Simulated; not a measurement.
Structure of amorphous Si24O48C (periodic cell):

```
CELL_PARAMETERS angstrom
     10.38240     0.00000     0.00000
      0.00000    10.38240     0.00000
      0.00000     0.00000    10.38240
ATOMIC_POSITIONS crystal
  Si 0.53499 0.61538 0.98370
  Si 0.06325 0.33141 0.77957
  Si 0.84159 0.13783 0.48064
  Si 0.92205 0.95506 0.92344
  Si 0.93729 0.22651 0.01534
  Si 0.02687 0.04254 0.67553
  Si 0.44894 0.16669 0.09455
  Si 0.26781 0.88727 0.65794
  Si 0.91377 0.56522 0.66966
  Si 0.56979 0.42068 0.19393
  Si 0.35744 0.32898 0.87884
  Si 0.80664 0.94200 0.30227
  Si 0.23953 0.73632 0.40669
  Si 0.26509 0.96592 0.20357
  Si 0.60660 0.52342 0.69165
  Si 0.99549 0.67962 0.93983
  Si 0.79500 0.58064 0.12842
  Si 0.69227 0.11772 0.93271
  Si 0.50015 0.60128 0.41824
  Si 0.94115 0.69208 0.38405
  Si 0.27139 0.78145 0.95333
  Si 0.63590 0.23532 0.65266
  Si 0.55509 0.80985 0.22429
  Si 0.01075 0.13273 0.25421
  O  0.24623 0.76538 0.56246
  O  0.09732 0.68998 0.35739
  O  0.04715 0.19073 0.71560
  O  0.16119 0.99271 0.61382
  O  0.41324 0.71554 0.97305
  O  0.72405 0.44346 0.16259
  O  0.78013 0.21591 0.01842
  O  0.53417 0.59816 0.57282
  O  0.68221 0.17895 0.78905
  O  0.55307 0.09688 0.99815
  O  0.56684 0.37295 0.66803
  O  0.48847 0.50116 0.08309
  O  0.00491 0.43725 0.67883
  O  0.53420 0.12555 0.59095
  O  0.56463 0.57578 0.83399
  O  0.58237 0.72149 0.35775
  O  0.92456 0.62639 0.52562
  O  0.27077 0.84763 0.80892
  O  0.96360 0.19047 0.39432
  O  0.69551 0.88484 0.21120
  O  0.94772 0.81946 0.99635
  O  0.27962 0.86396 0.32318
  O  0.97826 0.33533 0.91183
  O  0.39328 0.05634 0.19141
  O  0.67422 0.66383 0.05444
  O  0.15325 0.67480 0.95783
  O  0.91056 0.01784 0.21220
  O  0.15220 0.06737 0.24694
  O  0.33314 0.23078 0.00853
  O  0.98985 0.93692 0.78408
  O  0.95918 0.66037 0.78751
  O  0.75601 0.24851 0.55205
  O  0.34602 0.62191 0.38869
  O  0.52694 0.27119 0.18345
  O  0.99769 0.25620 0.15674
  O  0.99430 0.08405 0.97711
  O  0.76671 0.97978 0.91773
  O  0.88591 0.83855 0.39013
  O  0.91550 0.57423 0.02691
  O  0.41011 0.95483 0.61513
  O  0.21283 0.35694 0.81496
  O  0.76223 0.53179 0.68787
  O  0.24319 0.88928 0.06614
  O  0.54019 0.46895 0.34145
  O  0.85906 0.62693 0.26549
  O  0.90239 0.03770 0.58300
  O  0.74232 0.05228 0.39448
  O  0.37825 0.12575 0.74512
  C  0.43709 0.07355 0.65708
```

Methods: PBE, scalar-relativistic without spin-orbit coupling; r2SCAN, scalar-relativistic without spin-orbit coupling; HSE06, scalar-relativistic without spin-orbit coupling. Neutral PBE cell, which sets geometry, pressure and energy: sampling: a 2×2×2 Γ-centred mesh; Fermi-Dirac width 0.02 eV; no spin polarisation. Exact exchange is cut at the faces of this 10 Å cell, which leaves hybrid gaps a finite-size error.

It comes from a melt-quench run on a machine-learned potential (CHGNet), relaxed afterwards by DFT. O atoms were pushed apart during the dynamics, to hinder bonds among them. The hot cell started wider than the set density and was brought back towards it in steps. It is the lowest in DFT energy of 2 quenches. It is a model cell: composition and starting density were chosen by hand, and all elements were melted together. No dispersion term was used. Cooling ran many orders faster than in experiment, which tends to leave more defects and strain. Values belong to this one cell and scatter from quench to quench. The volume was free in the relaxation, at fixed shape.

Question: Give the pressure, the energy against reference phases and the spacing of the highest filled and lowest empty levels.

Answer: 
```json
{
  "Pressure on a 2×2×2 Γ-centred mesh": "0.04 GPa",
  "Largest force and stress component on that mesh (the relaxation ran on the zone centre alone)": "0.03 eV/Å and 1.5 GPa",
  "Energy relative to alpha cristobalite + graphite (lowest mix at this level among the phases computed, not always the ambient ones)": "0.184 eV/atom",
  "Level gap on a 2×2×2 Γ-centred mesh (PBE)": "3.30 eV",
  "Level gap at the zone centre (PBE)": "3.31 eV",
  "Level gap at the zone centre (r2SCAN)": "3.67 eV",
  "Level gap at the zone centre (HSE06)": "4.54 eV",
  "Distance between the nearest levels spread over more than a fifth of the atoms or a third of the atoms of their main element (six at least) (PBE, zone centre)": "5.63 eV"
}
```

Question: At PBE and the zone centre, how localised are the states just below and above the Fermi level (participation number: the atoms over which a state spreads)?

Answer: The highest filled state is spread over 3.3 atoms' worth, largest on Si11, with weights by element (charge in smoothed Voronoi cells) Si 0.60, O 0.40, C 0.00. The lowest empty state is spread over 10.8 atoms' worth, largest on Si23, with weights by element (charge in smoothed Voronoi cells) O 0.52, Si 0.48, C 0.00.

At PBE the levels at the filled edge of the gap are localised (band-tail or defect states), and the nearest spread-out levels lie 5.6 eV apart at the zone centre.

Neighbours within Si-Si 2.60 Å, Si-O 1.90 Å, Si-C 2.19 Å, O-O 1.58 Å, O-C 1.70 Å, C-C 1.78 Å count as bonded. Two cations that share two anions don't count as bonded, nor two that share one unless they lie closer than Si-Si 2.38 Å, Si-C 2.00 Å, C-C 1.63 Å.

Added carriers, by the program with PBE, scalar-relativistic without spin-orbit coupling on the zone centre alone. Charged cells keep the cell fixed and stand in a uniform background, with no image correction, at a width of 0.01 eV; where the count is odd the moment is locked at 1 μB, unless the neutral cell bore moments. Each starts from the undistorted neutral geometry alone. PBE's self-interaction favours spread-out carriers, so it can miss traps that a hybrid finds.

Question: What happens at PBE when the cell takes an extra electron and the atoms relax?

Answer: Relaxation lowers the charged cell by 0.68 eV. The largest moves are O49 0.52 Å, O63 0.41 Å, Si1 0.39 Å, Si23 0.29 Å. The level that holds the added charge spreads over 4.6 atoms' worth, most on Si23 (weight 0.41): a localised (trapped) carrier, which neighbours of that atom can share. No bond crosses its cut-off with a change of over 0.15 Å. Made neutral again at that geometry, the cell lies +1.44 eV from the neutral start.

Question: What happens at PBE when the cell takes a hole and the atoms relax?

Answer: Relaxation lowers the charged cell by 1.06 eV. The largest moves are Si11 0.62 Å, O65 0.33 Å, O47 0.31 Å, O31 0.22 Å. The level that was emptied spreads over 3.2 atoms' worth, most on Si11 (weight 0.54): a localised (trapped) carrier, which neighbours of that atom can share. Bonds formed: Si11-O72. Made neutral again at that geometry, the cell lies +1.18 eV from the neutral start.

A PBE run started with 1 μB on atoms that lack a bond or may hold spare charge lost its moments; other starts weren't tried.
